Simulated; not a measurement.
A self-consistent single point of Lu₂AlCo₃ (R3m, 6 atoms in the cell) with the unnamed code.

Method: LDA (PW92), default PAW files made with PBE (plane waves; the unnamed code).

The change in words: lattice scaled by 0.98; kpoints.mp_grid.grid: 8 8 8 → 13 13 13; scf.occupations.width: 0.1 eV → 0.05 eV. Reference geometry:
```xyz
6
Lattice="2.5911 1.4960 3.7881 -2.5911 1.4960 3.7881 0.0000 -2.9919 3.7881" Properties=species:S:1:pos:R:3 pbc="T T T"
Lu     0.0000     0.0000     4.2678
Lu     0.0000     0.0000     7.1463
Al     0.0000     0.0000     0.0000
Co     1.2955     0.7480     1.8940
Co    -1.2955     0.7480     1.8940
Co     0.0000    -1.4960     1.8940
```

Reference input (self-consistent single point, DFT, LDA (PW92), plane waves, default PAW files made with PBE): basis.ecutwfc = 420 eV; kpoints.mp_grid.grid = 8 8 8; hamiltonian.xc = lda; hamiltonian.pseudopotentials = {kind: paw} (the program's default PAW files); scf.occupations.method = fermi_dirac; scf.occupations.width = 0.1 eV. This run's input differs from it in these lines:

Unnamed-code input:
```diff
@@ -2,5 +2,5 @@
   lattice:
-    - [2.591084, 1.495964, 3.788058]
-    - [-2.591084, 1.495964, 3.788058]
-    - [0.000000, -2.991926, 3.788058]
+    - [2.539262, 1.466045, 3.712297]
+    - [-2.539262, 1.466045, 3.712297]
+    - [0.000000, -2.932087, 3.712297]
   atoms:
@@ -15,3 +15,3 @@
 kpoints:
-  mp_grid: { grid: [8, 8, 8] }
+  mp_grid: { grid: [13, 13, 13] }
 hamiltonian:
@@ -20,3 +20,3 @@
 scf:
-  occupations: { method: fermi_dirac, width: 0.1 }
+  occupations: { method: fermi_dirac, width: 0.05 }
 output:
```

Log, with long lists cut:

```
SCF iter   1: F=—  HF=-44689.794686 eV  |F-HF|=—  |Δ(HF+E_count)|=         —  Δρ=2.16e-2  dr2=2.23e-1  ethr=1.77e-3  ⟨swp⟩=6.3  Hψ=64982  notcnv=0  defer=157
all-band conjugate gradients solve this SCF's bands
preconditioner: auto → Kerker (q_TF=auto, 2.833 Å⁻¹)
SCF iter   2: F=—  HF=-44689.773069 eV  |F-HF|=—  |Δ(HF+E_count)|=   2.16e-2  Δρ=8.19e-3  dr2=3.12e-2  ethr=2.15e-4  ⟨swp⟩=3.0  Hψ=32087  notcnv=0  defer=717
   [... lines left out ...]
SCF iter   7: F=—  HF=-44689.770693 eV  |F-HF|=—  |Δ(HF+E_count)|=   6.00e-8  Δρ=1.26e-4  dr2=5.70e-6  ethr=3.91e-8  ⟨swp⟩=2.3  Hψ=25407  notcnv=0  defer=717
SCF iter   8: F=—  HF=-44689.770691 eV  |F-HF|=—  |Δ(HF+E_count)|=   2.08e-6  Δρ=2.53e-5  dr2=3.41e-7  ethr=5.48e-9  ⟨swp⟩=2.7  Hψ=30577  notcnv=0  defer=717
SCF iter   9: F=—  HF=-44689.770691 eV  |F-HF|=—  |Δ(HF+E_count)|=   1.63e-7  Δρ=1.76e-5  dr2=1.45e-7  ethr=9.62e-11  ⟨swp⟩=13.9  Hψ=106255  notcnv=0
SCF iter  10: F=-44689.770691 eV  HF=-44689.770691 eV  |F-HF|=4.70e-8  |Δ(HF+E_count)|=   1.22e-7  Δρ=8.49e-6  dr2=3.89e-8  ethr=9.62e-11  ⟨swp⟩=7.1  Hψ=73275  notcnv=0
SCF 1 converged in 10 iterations: F = -44689.770691 eV  dr2 = 3.89e-8
Free energy (F): -44689.770691 eV
Internal energy: -44689.731648 eV  (E = F + TS)
E sigma→0 (E₀):  -44689.751169 eV
Entropy (-TS):   -0.039043 eV (-6.507 meV/atom)
Fermi energy:    18.239907 eV
--- Forces (eV/Å), atoms counted from 1 ---
  atom   1  Lu     0.00000000    -0.00000002    -0.18512458
  atom   2  Lu     0.00000000    -0.00000000    -0.00713329
  atom   3  Al     0.00000000    -0.00000000    -0.00632404
  atom   4  Co    -0.04340683    -0.02506093     0.06619305
  atom   5  Co     0.04340683    -0.02506093     0.06619305
  atom   6  Co     0.00000000     0.05012189     0.06619304
--- Stress (GPa, compression-positive) ---
        2.535695      -0.000000       0.000000
       -0.000000       2.535695       0.000000
        0.000000       0.000000       4.998160
  P = ⅓ Tr σ = 3.3565 GPa (33.565 kbar)
  The stress holds the Pulay correction. Without it, at fixed plane waves, as pw.x and ABINIT print it: P = 3.1973 GPa
```

The run converged in 10 iterations. Against the reference run the free energy goes up by 4.8 meV/atom. That rise comes from the narrower smearing, not from the compression: the energy extrapolated to zero width goes down, from -44689.705 to -44689.751 eV per cell. The pressure goes from -5.24 to 3.36 GPa and the largest force goes from 0.251 to 0.185 eV/Å.

The starting cell comes from a database of computed structures (which also holds hypothetical and non-ambient phases and stackings), without a prior relaxation at this level. Its lattice was rescaled by up to half a per cent. One atom was moved a little off its site on purpose. For this run, on top of that: lattice scaled by 0.98. Spin polarisation is off. With a pressure of about 3 GPa the cell is away from its equilibrium volume at this level. The unnamed code's pressure includes its estimate of the finite-basis (Pulay) stress.

Cost on one core of a shared machine: roughly 3 min.
